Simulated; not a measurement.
(GaN)2/(VN)4 rock salt (001) superlattice on VN (GaN held in this type, which need not be the stable form)

A (001) superlattice of 2 layers of GaN and 4 of VN (both in the rock salt type), in-plane lattice that of VN; the cell holds Ga2N6V4 (GaN held in this type, which need not be the stable form).

All values below come from PBE (plane waves to 420 eV, PAW). No spin–orbit coupling; the runs are not spin-polarised. Its k-point mesh 13×13×3, Fermi–Dirac width 0.05 eV.

| Item | Result |
|---|---|
| period | 12.96 Å |
| in-plane lattice vector | 2.910 Å |
| strain of bulk GaN held on this lattice, in plane and along the normal | -3.60 %, then +4.03 % |

```yaml
crystal:
  lattice:
    - [2.90951, 0.00000, 0.00000]
    - [0.00000, 2.90951, 0.00000]
    - [0.00000, 0.00000, 12.95924]
  atoms:
    - { symbol: Ga, position: [0.00000, 0.00000, 0.00204] }
    - { symbol: N, position: [0.50000, 0.50000, 0.99950] }
    - { symbol: Ga, position: [0.50000, 0.50000, 0.17091] }
    - { symbol: N, position: [0.00000, 0.00000, 0.17345] }
    - { symbol: V, position: [0.00000, 0.00000, 0.35371] }
    - { symbol: N, position: [0.50000, 0.50000, 0.33699] }
    - { symbol: V, position: [0.50000, 0.50000, 0.49527] }
    - { symbol: N, position: [0.00000, 0.00000, 0.51015] }
    - { symbol: V, position: [0.00000, 0.00000, 0.67768] }
    - { symbol: N, position: [0.50000, 0.50000, 0.66280] }
    - { symbol: V, position: [0.50000, 0.50000, 0.81923] }
    - { symbol: N, position: [0.00000, 0.00000, 0.83595] }
```
